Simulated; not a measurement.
**Thickness series in PtS2**

Consider PtS$_{2}$ in the CdI2 type structure (space group P-3m1, No. 164; a = 3.559 Å, c = 4.385 Å, as relaxed with PBEsol-D3(BJ); layered).

Free-standing slabs (3 atom(s) a layer) normal to the stacking axis with 15 Å of vacuum; in-plane cell relaxed.

Levels (PAW): PBEsol-D3(BJ) (420 eV, no SOC); r2SCAN (500 eV, spin-orbit coupling left out); HSE06 (420 eV, scalar-relativistic without spin-orbit coupling).

Band gaps by level, all at the geometries relaxed with PBEsol-D3(BJ):

| case | PBEsol-D3(BJ) | r2SCAN | HSE06 |
|---|---|---|---|
| base | zero | zero | – |
| 1 layer | 1.81 eV | ___ | 2.72 eV |
| 2 layers | 0.58 eV | 0.77 eV | ___ |

What belongs in the blanks?


- 1 layer, r2SCAN: 2.10 eV
- 2 layers, HSE06: 1.23 eV

Single points use the geometry relaxed with PBEsol-D3(BJ). HSE06 gaps are upper bounds (no full band path). Spin-orbit coupling, missing from the scalar runs, can matter with Pt. Stability against distortions was not tested. All final runs are without spin polarisation. PBEsol-D3(BJ) pulls the layers too close together: its c is far shorter than the measured one. The zero gaps of the bulk (base) belong to this compressed stacking, whereas real bulk PtS2 is a semiconductor. The gaps of the two-layer slab are affected by the short layer spacing too.
